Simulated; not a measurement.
Start from an 8-atom supercell of ZnO in the wurtzite structure (space group P6_3mc, No. 186) at its relaxed geometry.

```
ZnO
1.0
    4.84463    -2.79705     0.00000
    1.61488     2.79705     0.00000
    0.00000     0.00000     5.21478
Zn O
4 4
Direct
  0.16667   0.50000   0.00204
  0.66667   0.00000   0.00204
  0.83333   0.50000   0.50204
  0.33333   0.00000   0.50204
  0.16667   0.50000   0.62316
  0.66667   0.00000   0.62316
  0.83333   0.50000   0.12316
  0.33333   0.00000   0.12316
```

Computed with PBEsol, without spin-orbit coupling.

One neutral defect a cell, atoms relaxed at fixed cell.

One change was made to it. Results:

The pressure goes from zero to 14.2 GPa; the largest displacement of a host atom from its site in the perfect cell comes out as 1.65 Å.

**Question.** What was done to the base?
A. Zn interstitial (started 2.06 Å from the nearest host atom)
B. H interstitial (started 2.06 Å from the nearest host atom), symmetric start
C. O vacancy, symmetric start

**Answer.** A, Zn interstitial (started 2.06 Å from the nearest host atom). For comparison, the pressure in the other runs: O vacancy, symmetric start gives -9.5 GPa; H interstitial (started 2.06 Å from the nearest host atom), symmetric start gives 3.4 GPa.

In so small a cell the defect repeats every few ångströms: this is an ordered compound, not a dilute defect. A case with no gap was solved on a k-mesh chosen for an insulator, which is coarse for it. Defects with a symmetric start kept the site's symmetry and may sit on a saddle; the others started slightly shaken. Seeded moments were not kept for Zn interstitial (started 2.06 Å from the nearest host atom) and O vacancy.
